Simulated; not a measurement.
Take Ge in the diamond structure (space group Fd-3m, No. 227; a = 5.7001 Å) as the base.

It is then changed as follows: cell and atoms relaxed at P = 5 GPa.

Levels (PAW): PBE-D3(BJ) (420 eV, spin-orbit coupling left out); HSE06 (420 eV, scalar-relativistic without spin-orbit coupling); PBE+SOC (420 eV, noncollinear with spin-orbit coupling); HSE06+SOC (420 eV, spin-orbit coupling included).

At the geometry relaxed with PBE-D3(BJ), these levels gave the following band gaps, in shuffled order: (a) 0.97 eV, (b) 0.22 eV, (c) 0.87 eV, (d) 0.32 eV.

Question: Match each gap to its level.

Answer: (a) HSE06; (b) PBE+SOC; (c) HSE06+SOC; (d) PBE-D3(BJ).

Some levels are single points on a geometry relaxed with another level. The hybrid gap comes from the SCF mesh plus the semilocal run's edge points and a few special points and is an upper bound. Differences between runs with and without spin-orbit coupling are approximate. Relaxations keep the symmetry of their start, so a distortion to a lower symmetry or another phase is not found. The base started in C2/m and relaxed to Fd-3m at this level. Whether a small gap is open or closed can change with the level of theory.
